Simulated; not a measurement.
A bare Ti wire along [0001], 31 atoms a period, off equilibrium:

```yaml
crystal:
  lattice:
    - [23.00000, 0.00000, 0.00000]
    - [0.00000, 21.50000, 0.00000]
    - [0.00000, 0.00000, 4.65000]
  atoms:
    - { symbol: Ti, position: [0.24522, 0.50000, 0.00000] }
    - { symbol: Ti, position: [0.30891, 0.38198, 0.00000] }
    - { symbol: Ti, position: [0.30891, 0.46066, 0.50000] }
    - { symbol: Ti, position: [0.30891, 0.61802, 0.00000] }
    - { symbol: Ti, position: [0.37261, 0.26396, 0.00000] }
    - { symbol: Ti, position: [0.37261, 0.34264, 0.50000] }
    - { symbol: Ti, position: [0.37261, 0.50000, 0.00000] }
    - { symbol: Ti, position: [0.37261, 0.57868, 0.50000] }
    - { symbol: Ti, position: [0.37261, 0.73604, 0.00000] }
    - { symbol: Ti, position: [0.43630, 0.38198, 0.00000] }
    - { symbol: Ti, position: [0.43630, 0.46066, 0.50000] }
    - { symbol: Ti, position: [0.43630, 0.61802, 0.00000] }
    - { symbol: Ti, position: [0.43630, 0.69670, 0.50000] }
    - { symbol: Ti, position: [0.50000, 0.26396, 0.00000] }
    - { symbol: Ti, position: [0.50000, 0.34264, 0.50000] }
    - { symbol: Ti, position: [0.50000, 0.50000, 0.00000] }
    - { symbol: Ti, position: [0.50000, 0.57868, 0.50000] }
    - { symbol: Ti, position: [0.50000, 0.73604, 0.00000] }
    - { symbol: Ti, position: [0.56370, 0.38198, 0.00000] }
    - { symbol: Ti, position: [0.56370, 0.46066, 0.50000] }
    - { symbol: Ti, position: [0.56370, 0.61802, 0.00000] }
    - { symbol: Ti, position: [0.56370, 0.69670, 0.50000] }
    - { symbol: Ti, position: [0.62739, 0.26396, 0.00000] }
    - { symbol: Ti, position: [0.62739, 0.34264, 0.50000] }
    - { symbol: Ti, position: [0.62739, 0.50000, 0.00000] }
    - { symbol: Ti, position: [0.62739, 0.57868, 0.50000] }
    - { symbol: Ti, position: [0.62739, 0.73604, 0.00000] }
    - { symbol: Ti, position: [0.69109, 0.38198, 0.00000] }
    - { symbol: Ti, position: [0.69109, 0.46066, 0.50000] }
    - { symbol: Ti, position: [0.69109, 0.61802, 0.00000] }
    - { symbol: Ti, position: [0.75478, 0.50000, 0.00000] }
```

These are PBE (plane waves to 420 eV, PAW) values and carry that method's errors. Mesh 1×1×14. No spin polarisation, so a magnetic state wasn't tested. Isolated but for its images some 11 Å away. An idealised model, cut from the bulk lattice. Fermi–Dirac width 0.05 eV.

Q: What forces act on the atoms (eV/Å, in the order given)?

A: 
```
atom      Fx      Fy     Fz
----  ------  ------  -----
Ti1    1.470  -0.152  0.000
Ti2   -0.004  -0.003  0.000
Ti3    0.091   0.267  0.000
Ti4    0.911  -0.526  0.000
Ti5    0.603   1.349  0.000
Ti6    0.277  -0.055  0.000
Ti7   -0.749   0.378  0.000
Ti8   -0.146   0.084  0.000
Ti9    0.867  -1.197  0.000
Ti10  -0.047  -0.837  0.000
Ti11  -0.052  -0.030  0.000
Ti12  -0.702   0.460  0.000
Ti13  -0.186  -0.211  0.000
Ti14   0.000   1.050  0.000
Ti15   0.000  -0.168  0.000
Ti16   0.000   0.000  0.000
Ti17   0.000   0.060  0.000
Ti18   0.000   0.003  0.000
Ti19   0.047  -0.837  0.000
Ti20   0.052  -0.030  0.000
Ti21   0.702   0.460  0.000
Ti22   0.186  -0.211  0.000
Ti23  -0.603   1.349  0.000
Ti24  -0.277  -0.055  0.000
Ti25   0.749   0.378  0.000
Ti26   0.146   0.084  0.000
Ti27  -0.867  -1.197  0.000
Ti28   0.004  -0.003  0.000
Ti29  -0.091   0.267  0.000
Ti30  -0.911  -0.526  0.000
Ti31  -1.470  -0.152  0.000
```
